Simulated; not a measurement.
## HgSe under a change: biaxial strain +2.82 %, plane normal [001], relaxed out of plane

The parent structure is HgSe in the zinc blende structure (space group F-43m, No. 216; a = 6.1332 Å). Axes: x, y, z lie along the cube axes.

The change: biaxial strain +2.82 %, plane normal [001], relaxed out of plane (Cartesian); in-plane vectors clamped, the third vector and the atoms free.

Computed with PBEsol, no SOC, earlier PAW set. k-mesh 9×9×9 (Γ-centred); smearing 0.05 eV (Fermi–Dirac).

The space group changes from F-43m (No. 216) to I-4m2 (No. 119) and the shortest interatomic distance increases by 1.27 pm to 266.8 pm. The energy grows by 5.1 meV/atom and the band gap is still zero. The out-of-plane strain amounts to -4.37 % (rough).

Cost of the whole job for the changed cell (relaxation, final SCF and bands): very roughly 70 core-seconds.

Without a gap, meshes like the base's 9×9×9 leave anisotropic stresses uncertain by several tenths of a GPa, and small strain energies with them. Spin-orbit coupling, missing from the scalar runs, can matter with Hg. No phonon test of stability was made. The final runs are not spin-polarised. The zero or small gap of HgSe can change with the level of theory.
